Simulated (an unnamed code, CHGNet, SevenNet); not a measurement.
## L1₀ (CuAu-type) CoPt: properties by level of theory

Reference values: lattice constant a 2.694 Å (measured, temperature not stated, not corrected to a static lattice, P4/mmm two-atom cell, a_fct/√2; as tabulated in Karoui et al. (2013), arXiv:1204.5845); lattice parameter c 3.707 Å (measured, temperature not stated, not corrected to a static lattice; as tabulated in Karoui et al. (2013), arXiv:1204.5845).

```json
[
 {"level (code)": "CHGNet 0.3.0", "lattice parameter a (Å)": "2.700", "c axis length (Å)": "…"},
 {"level (code)": "SevenNet-0", "lattice parameter a (Å)": "…", "c axis length (Å)": "…"},
 {"level (code)": "LDA (unnamed code)", "lattice parameter a (Å)": "2.638", "c axis length (Å)": "3.618"},
 {"level (code)": "rVV10 (unnamed code)", "lattice parameter a (Å)": "…", "c axis length (Å)": "3.744"}
]
```

Q: What belongs in the gaps?

A: 
- CHGNet 0.3.0, c axis length (Å): 3.673
- SevenNet-0, lattice parameter a (Å): 2.702
- SevenNet-0, c axis length (Å): 3.720
- rVV10 (unnamed code), lattice parameter a (Å): 2.721

Differences from the reference values (errors of the level alone only where the reference is corrected to a static lattice):

| level | lattice constant a (%) | lattice parameter c (%) |
|---|---|---|
| CHGNet 0.3.0 | +0.22 | -0.92 |
| SevenNet-0 | +0.30 | +0.35 |
| LDA | -2.08 | -2.40 |
| rVV10 | +1.00 | +1.00 |

Nearest: lattice constant a, not ranked (reference at room or unstated temperature); lattice parameter c, not ranked (reference at room or unstated temperature). Empirical potentials aren't ranked on values they can be fitted to.

Machine-learned potentials (CHGNet 0.3.0, SevenNet-0) are trained on DFT data: a solid inside that data is no test of them.

Caveats: the unnamed code's density-functional values are scalar-relativistic unless marked +SOC, with PAW data made under PBE.

Spin-polarised runs: LDA (parallel moments), rVV10 (parallel moments).

Differences are worked out from the printed values.

Static lattice: no zero-point or thermal effects.
